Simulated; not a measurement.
**Convergence series on a (001) slab of Sn (cut from a parent of space group no. 227; 4 atoms in the cell)**

```xyz
4
Lattice="4.6331 0.0000 0.0000 -4.6331 4.6331 0.0000 0.0000 0.0000 16.9275" Properties=species:S:1:pos:R:3 pbc="T T T"
Sn     0.0000     0.0000     7.6425
Sn     2.3166     0.0000     6.0000
Sn    -2.3166     2.3166    10.9275
Sn     0.0000     2.3166     9.2850
```

Level of theory: PBE (plane waves, PAW).

The starting cell comes from a database of computed structures (which also holds hypothetical and non-ambient phases and stackings), without a prior relaxation at this level. The slab is cut from that crystal, and its faces are unrelaxed. Its lattice was rescaled in the plane by a random factor within 2.5 % of one.

Held fixed: kpoints.mp_grid.grid = 10 10 1; hamiltonian.xc = pbe; hamiltonian.pseudopotentials = {kind: paw} (the program's default PAW files); scf.occupations.method = cold; scf.occupations.width = 0.2 eV.

ΔF is the free energy per atom less that of the last row (840 eV).

The series runs over basis.ecutwfc = 170 eV; 210 eV; 250 eV; 295 eV; 335 eV; 380 eV; 420 eV; 485 eV; 545 eV; 630 eV; 735 eV; 840 eV.

Task: From which setting on does the energy stay within 2 meV/atom of the last one?

Result: From basis.ecutwfc = 380 eV on; the one before it is off by 5.1 meV/atom.

Task: From which setting on does the largest force stay within 0.01 eV/Å of the last one?

Result: From basis.ecutwfc = 250 eV on; the one before it is off by 0.029 eV/Å. The value it settles on is 0.300 eV/Å at this level of theory and with the other settings as held.

```json
[
 {"basis.ecutwfc": "170 eV", "ΔF (meV/atom)": "18129.4", "largest force (eV/Å)": "0.670", "plane waves": "1791", "iterations": "9"},
 {"basis.ecutwfc": "210 eV", "ΔF (meV/atom)": "3360.4", "largest force (eV/Å)": "0.272", "plane waves": "2569", "iterations": "8"},
 {"basis.ecutwfc": "250 eV", "ΔF (meV/atom)": "546.3", "largest force (eV/Å)": "0.304", "plane waves": "3239", "iterations": "8"},
 {"basis.ecutwfc": "295 eV", "ΔF (meV/atom)": "50.3", "largest force (eV/Å)": "0.297", "plane waves": "4247", "iterations": "7"},
 {"basis.ecutwfc": "335 eV", "ΔF (meV/atom)": "5.1", "largest force (eV/Å)": "0.300", "plane waves": "5051", "iterations": "7"},
 {"basis.ecutwfc": "380 eV", "ΔF (meV/atom)": "1.61", "largest force (eV/Å)": "0.301", "plane waves": "6181", "iterations": "7"},
 {"basis.ecutwfc": "420 eV", "ΔF (meV/atom)": "0.86", "largest force (eV/Å)": "0.301", "plane waves": "7129", "iterations": "7"},
 {"basis.ecutwfc": "485 eV", "ΔF (meV/atom)": "0.18", "largest force (eV/Å)": "0.300", "plane waves": "8897", "iterations": "7"},
 {"basis.ecutwfc": "545 eV", "ΔF (meV/atom)": "0.10", "largest force (eV/Å)": "0.300", "plane waves": "10545", "iterations": "7"},
 {"basis.ecutwfc": "630 eV", "ΔF (meV/atom)": "0.04", "largest force (eV/Å)": "0.300", "plane waves": "13121", "iterations": "7"},
 {"basis.ecutwfc": "735 eV", "ΔF (meV/atom)": "0.02", "largest force (eV/Å)": "0.300", "plane waves": "16551", "iterations": "7"},
 {"basis.ecutwfc": "840 eV", "ΔF (meV/atom)": "0.00", "largest force (eV/Å)": "0.300", "plane waves": "20109", "iterations": "7"}
]
```

Keys are those of the program.
